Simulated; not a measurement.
# HgF2: response to strain

The parent structure is HgF2 in the fluorite structure (space group Fm-3m, No. 225; a = 5.539 Å). Axes: x, y, z lie along the cube axes.

Strains are applied to the cell and any free atomic positions relax; under biaxial strain the out-of-plane vector relaxes too.

Level of theory: PBEsol/PAW, no spin-orbit coupling.

Candidates:
(a) biaxial strain +2.00 %, plane normal [001], relaxed out of plane
(b) biaxial strain +2.50 %, plane normal [001], relaxed out of plane
(c) biaxial strain −2.00 %, plane normal [001], relaxed out of plane

Q: Order them by out-of-plane strain, lowest first.

A: (b) biaxial strain +2.50 %, plane normal [001], relaxed out of plane (-2.30 %), (a) biaxial strain +2.00 %, plane normal [001], relaxed out of plane (-1.87 %), (c) biaxial strain −2.00 %, plane normal [001], relaxed out of plane (+2.08 %)

No phonon test of stability was made.
